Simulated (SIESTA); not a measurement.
Input and output of a relaxation of cell and atoms for VRe (Cmmm, 2 atoms in the cell) (SIESTA).

Method: SIESTA with LDA PW92, numerical atomic orbitals DZP, PseudoDojo LDA standard norm-conserving potentials (rewritten from UPF to PSML).

The change in words: atoms on their sites; MeshCutoff: 400 Ry → 800 Ry; MD.TypeOfRun: default → FIRE; MD.Steps: default → 40; MD.MaxForceTol: default → 0.02 eV/Ang; MD.VariableCell: default → true; MD.MaxStressTol: default → 0.05 GPa. Reference geometry:
```xyz
2
Lattice="1.5073 -2.1757 0.0000 1.5073 2.1757 0.0000 0.0000 0.0000 4.2094" Properties=species:S:1:pos:R:3 pbc="T T T"
V      1.5073     0.0000     2.1547
Re     0.0000     0.0000     0.0000
```

Reference input (self-consistent single point, DFT, LDA PW92, numerical atomic orbitals DZP, PseudoDojo LDA standard norm-conserving potentials (rewritten from UPF to PSML)): XC.functional = LDA; XC.authors = PW92; potentials = PseudoDojo LDA standard; PAO.BasisSize = DZP; PAO.EnergyShift = 0.01 Ry; MeshCutoff = 400 Ry; kgrid.MonkhorstPack = 5 5 3; OccupationFunction = FD; ElectronicTemperature = 1160.45 K; MaxSCFIterations = 150; SCF.Mixer.Method = Pulay; SCF.Mixer.Weight = 0.25. This run's input differs from it in these lines:

```diff
@@ -18,3 +18,3 @@
 %block AtomicCoordinatesAndAtomicSpecies
-     1.507271000    0.000000000    2.154707955  1
+     1.507271000    0.000000000    2.104708500  1
      0.000000000    0.000000000    0.000000000  2
@@ -26,3 +26,3 @@
 PAO.EnergyShift              0.01 Ry
-MeshCutoff                   400 Ry
+MeshCutoff                   800 Ry
 %block kgrid.MonkhorstPack
@@ -41,2 +41,7 @@
 Diag.ParallelOverK           true
+MD.TypeOfRun                 FIRE
+MD.Steps                     40
+MD.MaxForceTol               0.02 eV/Ang
+MD.VariableCell              true
+MD.MaxStressTol              0.05 GPa
 WriteForces                  true
```

The program printed (abridged):

```
        iscf     Eharris(eV)        E_KS(eV)     FreeEng(eV)     dDmax    Ef(eV) dHmax(eV)
   scf:    1    -4330.395207    -4360.813920    -4360.826949  1.146059 -3.234139 16.906521
   scf:    2    -4324.155421    -4358.390132    -4358.426852  0.807667 -3.449970 18.692487
   scf:    3    -4369.599356    -4369.526445    -4369.535883  0.669182 -3.800828  4.047988
   scf:    4    -4369.923830    -4369.981285    -4370.010824  0.169597 -4.439918  1.253840
   scf:    5    -4370.067968    -4370.063942    -4370.086363  0.033895 -4.400701  0.254463
   [... 3 lines left out ...]
   scf:    9    -4370.066195    -4370.066338    -4370.088271  0.000954 -4.420610  0.005972
   scf:   10    -4370.066404    -4370.066371    -4370.088272  0.000162 -4.420431  0.000739
   scf:   11    -4370.066380    -4370.066376    -4370.088272  0.000042 -4.420434  0.000255
   scf:   12    -4370.066377    -4370.066377    -4370.088272  0.000009 -4.420410  0.000012
SCF Convergence by DM+H criterion
max |DM_out - DM_in|         :     0.0000089637
max |H_out - H_in|      (eV) :     0.0000119386
SCF cycle converged after 12 iterations

Using DM_out to compute the final energy and forces

siesta: E_KS(eV) =            -4370.0664

siesta: E_KS - E_eggbox =     -4370.0664

siesta: Atomic forces (eV/Ang):
     1   -0.000000    0.000000   -0.000000
   [... lines left out ...]
siesta: Pressure (static):       -106.37195493  kBar
siesta: Pressure (total):       -106.37195493  kBar
No target stress found, assuming hydrostatic MD.TargetPressure.
Target stress (kBar)
outcell: Cell volume (Ang**3)        :     26.7000
        iscf     Eharris(eV)        E_KS(eV)     FreeEng(eV)     dDmax    Ef(eV) dHmax(eV)
siesta: Pressure (static):         -0.09376888  kBar
siesta: Pressure (total):         -0.09376888  kBar
outcell: Cell volume (Ang**3)        :     26.7000
siesta: FreeEng =     -4370.121903
   [... lines left out ...]
               4px     3dxy    3dyz    3dz2    3dxz    3dx2-y2 3dxy    3dyz
               3dz2    3dxz    3dx2-y2
   1 12.990   1.896   0.652  -0.016   1.980   1.965   1.972   0.294   0.376
              0.334   0.895   0.516   0.799   0.863   0.722  -0.087  -0.014

             -0.068  -0.025  -0.065

Species: Re
Atom  Qatom  Qorb
               5s      6s      6s      5py     5pz     5px     6py     6pz
               6px     5dxy    5dyz    5dz2    5dxz    5dx2-y2 5dxy    5dyz
               5dz2    5dxz    5dx2-y2
   2 15.010   1.834   0.921  -0.220   1.944   1.952   1.946   0.335   0.361
              0.282   1.291   1.108   1.281   1.464   1.082  -0.083  -0.120

             -0.089  -0.176  -0.103

mulliken: Qtot =       28.000

Mulliken Atomic Populations:
Atom #   charge [q] valence [e]  Species
     1     0.010263   12.989737  V
     2    -0.010263   15.010263  Re
 Total     0.000000
```

The relaxation ended unconverged. 

The starting cell comes from a database of computed structures (which also holds hypothetical and non-ambient phases and stackings), without a prior relaxation at this level. Its lattice was rescaled by up to half a per cent. Values carry the incompleteness of an atom-centred basis.

Cost on one core of a shared machine: roughly 20 min.
